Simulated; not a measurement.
**CdI2: thickness series**

Take CdI₂ in the CdI2 type structure (space group P-3m1, No. 164; a = 4.2420 Å, c = 6.8251 Å; layered, stacked along the Cartesian z axis) as the base.

Free-standing slabs (3 atom(s) a layer) normal to the stacking axis with 15 Å of vacuum; in-plane cell relaxed.

Levels (PAW): PBE-D3(BJ) (420 eV, no SOC); HSE06 (420 eV, no spin-orbit coupling).

Band gaps by level, all at the geometries relaxed with PBE-D3(BJ):

```tsv
case	PBE-D3(BJ)	HSE06
base	2.30 eV	3.25 eV
1 layer	2.44 eV	3.41 eV
2 layers	2.36 eV	3.32 eV
3 layers	2.34 eV	3.30 eV
```

Single points use the geometry relaxed with PBE-D3(BJ). HSE06 gaps are upper bounds (no full band path). Spin-orbit coupling, missing from the scalar runs, can matter with I. Stability against distortions was not tested.
